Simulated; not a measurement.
Consider a (001) superlattice of 6 double layers of CdS and 6 of HgS (both in the zinc blende type), in-plane lattice that of HgS; the cell holds Cd6S12Hg6 (CdS and HgS held in this type, which need not be the stable form).

Computed with PBE (plane waves to 420 eV, PAW). Scalar-relativistic, without spin–orbit coupling; with elements this heavy it can move edges by tenths of an eV. Its k-point mesh 7×7×1, Fermi–Dirac width 0.01 eV.

### Question
Predict its period and gap.

### Answer
- period = 35.46 Å
- in-plane lattice vector = 4.237 Å
- strain of bulk CdS held on this lattice, in plane and along the normal = +1.13 %, then -1.58 %
- PBE gap of the superlattice over the mesh and listed points off it = under 0.05 eV
